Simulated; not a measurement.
# As_Se in zinc-blende ZnSe

Computed with PBE, PAW (plane waves to 420 eV). A supercell of 64 sites (2×2×2 repeats of a cell of 8 atoms) was used; the energies come from a 2×2×2 shifted sampling of its zone. Site at the start: the Se site. Finite-size correction: monopole term and site-potential alignment. Dielectric constants: PBE linear response of the host. Host gap at this level: 1.15 eV. Finite-size and sampling errors can reach tenths of an eV here. The semilocal functional narrows the gap, so deep levels can fall outside it. Spin–orbit coupling is left out. Each state is the lowest found from its start.

Formation energies E_f are given with the Fermi level at the valence-band maximum. Chemical conditions: Se-rich (Δμ(Se) = 0.00 eV, Δμ(As) = -0.30 eV, bounded by As2Se3 (P2_1/c); only phases computed here count, gases as isolated molecules at 0 K). Reference phases: As: rhombohedral As, Se: trigonal Se.

Charges with a result: +1, 0, −1. Others weren't obtained, and one of them could lie lower, also by skipping a charge.

```
charge         moment (μB)  largest move off a lattice site (Å)  image correction with alignment (eV)  E_f, Se-rich (eV)  above the lowest spin state (eV)
------  ------------------  -----------------------------------  ------------------------------------  -----------------  --------------------------------
+1*                    2.0                                 0.02                                     –                  –                              0.00
+1*     not spin-polarised                                 0.04                                     –                  –                              0.02
0†                     1.0                                 0.06                                  0.00               2.40                              0.00
−1      not spin-polarised                                 0.10                                  0.16               2.65                              0.00
```

* At this level the carrier isn't localised at the defect: at charge +1 holes occupy the valence band. Such a state is shallow or no state of the defect, and this cell gives it no level.

† Not settled in this cell, so no level is given: charge 0: a level filled in part, carriers not clearly localised.

No other site or start that was run ended lower by more than 0.1 eV.
